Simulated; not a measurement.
# Worked sum: surface energy of the Be(0001) slab, the mean of its two faces

We look at the surface energy of the Be(0001) slab, the mean of its two faces. Reaction: 16 Be (hcp) → cell A.

A: a slab of Be (hcp, P6₃/mmc) cut along (0001), 16 atoms, hexagonal cell of 2.26 Å (4.4 Å²), symmetry P-3m1, 26.9 Å thick under 16 Å of vacuum, in-plane vectors held at the crystal's; planes from bottom to top: Be × 16; all atoms within 0.5 Å of the crystal's sites, so no reconstruction; spin state with PBE: run without spin.

Setting: static, neutral cells (PAW) whose structures rest at the PBE level. The program runs with its PAW set soft_1. Other levels take these structures. The lattices are those relaxed with PBE, so at other levels the solids can be strained. A dispersion term (D3(BJ), or D4 for r2SCAN) was computed beside these levels and is taken off wherever the name lacks it.

Total energies of the cells in eV, at zero smearing width. They compare only within one column; the weights balance every element.

```csv
cell,atoms,weight,r2SCAN
A: Be(0001) slab,16,+1,-1492.40361
Be (hcp),2,−8,-186.67887
```

r2SCAN: (-1492.40361) − 8 × (-186.67887) = 1.0274 eV; dividing by 2 × 4.439 Å² and converting at 16.022 J/m² per eV/Å² gives 1.85 J/m².
